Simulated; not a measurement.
Consider a periodic stack without vacuum, rock-salt TiN (1 1 0) on tetragonal HfO2 (1 0 0) (film strained to the substrate, started from cuts of the bulks and a machine-learned relaxation): substrate slab Hf16O32, film N18Ti18, surface cells [[0, -1], [2, 0]] and [[1, -1], [1, 2]], film strained by -2.0 and +1.2 %, outermost planes HfO/HfO and NTi/NTi as cut, which need not be the usual terminations and can put a slab off its formula. Its start:

```xyz
84
Lattice="5.2641 0.0000 -0.0072 0.0000 7.2087 0.0091 -0.0337 3.3352 25.0112" Properties=species:S:1:pos:R:3 pbc="T T T"
Hf     3.2513     1.9525     1.1054
Hf     3.4845     5.3929     1.5199
Hf     0.6410     7.4400     2.6560
Hf     0.6590     3.6113     2.7060
O      4.1518     7.2740     1.3074
O      4.6484     3.7648     0.8193
O      1.5547     7.9371     0.7740
O      2.1410     3.7954     1.3928
O      4.7619     1.9964     2.6977
O      4.9299     5.4343     2.9224
O      2.0939     1.8189     2.9569
O      2.2036     5.9227     2.9940
Hf     2.6744     1.9424     4.9596
Hf     2.8501     5.4423     4.9522
Hf    -0.1045     7.4146     6.4691
Hf     0.1207     3.7331     6.4245
O      3.5909     7.3657     4.9840
O      3.8476     3.6606     4.7638
O      0.9349     7.5885     4.7283
O      1.2871     3.7597     4.6559
O      4.1802     2.0415     6.7025
O      4.3579     5.4938     6.4689
O      1.5447     2.0600     6.6659
O      1.6682     5.4621     6.5677
Hf     2.5737     1.8705     8.5086
Hf     2.3237     5.6416     8.5392
Hf    -0.1693     7.4058    10.0531
Hf    -0.4988     3.9500    10.0777
O      3.5664     7.2888     8.2500
O      3.2217     3.8338     8.6322
O      0.9338     7.3030     8.3106
O      0.6681     3.8854     8.4431
O      4.2409     1.9807     9.9333
O      3.7851     5.7812    10.2625
O      1.7123     1.4390    10.3194
O      1.1200     5.6100    10.3128
Hf     1.8157     1.7218    12.3548
Hf     1.9268     5.3389    12.1318
Hf    -0.8509     7.2771    13.9604
Hf    -0.6785     3.6372    13.5135
O      2.8070     7.0215    12.6715
O      3.2703     3.8329    11.9398
O      0.1889     7.6354    12.1262
O      0.6226     3.4476    11.8783
O      3.4234     9.1532    13.6323
O      3.4772     5.1343    14.5104
O      0.6247     9.2051    14.1660
O      0.4782     5.4583    13.4830
N      2.2552     3.1567    16.3759
N      0.5217     5.5762    16.3893
N      4.0560     7.8208    16.0549
N      4.8841     3.1305    17.6540
N      3.1135     5.5852    17.7438
N      1.3802     7.9790    17.6757
N      4.0088     7.9728    19.2556
N      2.2519     3.1487    19.2620
N      0.4731     5.5785    19.2731
N      1.3752     7.9526    20.7575
N      4.8636     3.1833    20.7330
N      3.1115     5.5702    20.7705
N      0.4802     5.5731    22.3978
N      3.9934     7.9389    22.3006
N      2.2207     3.2030    22.2872
N      3.1355     5.5203    23.9355
N      1.3636     7.9907    23.6571
N      4.8597     3.1389    23.6017
Ti     3.1481     9.1559    17.6862
Ti     1.3497     4.3473    17.7631
Ti     4.8771     6.7937    17.7114
Ti     3.9429     4.4344    16.3742
Ti     2.2021     6.7104    16.3894
Ti     0.5804     9.2117    16.2883
Ti     4.8759     6.7570    20.7605
Ti     3.1206     9.1719    20.7267
Ti     1.3462     4.3904    20.7687
Ti     0.4969     9.1734    19.2497
Ti     3.9883     4.3625    19.2757
Ti     2.2388     6.7800    19.2893
Ti     1.2814     4.2699    23.7768
Ti     4.9200     6.8547    23.7276
Ti     3.1044     9.1988    23.5359
Ti     2.2361     6.7323    22.3520
Ti     0.4809     9.1669    22.2417
Ti     3.9848     4.4122    22.3215
```

The start was prepared with a machine-learned potential, and the result is one local minimum, with the in-plane cell held and forces under 0.04 eV/Å; either slab can end far from its bulk form. The HfO2 is already distorted from the tetragonal structure in this start, with unevenly spaced layers.

Level of theory: PBE (plane waves to 420 eV, PAW). Spin–orbit coupling is left out; the runs are not spin-polarised; PBE gaps are too small against experiment. Its k-point mesh 5×4×1, Fermi–Dirac width 0.05 eV.

### Question
Predict the relaxed interface.

### Answer
The period comes out as 24.88 Å. The gaps between the outermost planes at the two interfaces is 1.40 and 1.57 Å and the Hf–Ti contacts across the interfaces within 1.22 times the sum of covalent radii is 17, mean 3.49 Å. The O–Ti contacts across the interfaces within 1.22 times the sum of covalent radii is 7, mean 2.19 Å and the Hf–N contacts across the interfaces within 1.22 times the sum of covalent radii is 3, mean 2.36 Å.
